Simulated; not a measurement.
The reference is Zn in the hcp (Mg type) structure (space group P6_3/mmc, No. 194; relaxed with 0.1 eV smearing).

```
Zn
1.0
    2.61293     0.00000     0.00000
   -1.30646     2.26286     0.00000
    0.00000     0.00000     4.78146
Zn
2
Direct
  0.66667   0.33333   0.75000
  0.33333   0.66667   0.25000
```

Cartesian axes are those of the cell as printed.

Method: PBEsol, scalar-relativistic without spin-orbit coupling.

One thing is altered: uniaxial strain ε_zz = −1.00 %, all other strain components held at zero; the atoms relax in the strained cell.

Problem. Predict the stress tensor and what it implies for the stiffness.

Solution. Stress of the strained cell less that of the base (GPa, compression positive):
```
    0.6     0.0     0.0
    0.0     0.6     0.0
    0.0     0.0     1.1
```

Then −Δσ_ii/ε with ε = -0.0100 gives relaxed-ion elastic constants: C33 ≈ 106 GPa, C13 ≈ 56 GPa and C23 ≈ 56 GPa.

Stability against distortions was not tested.
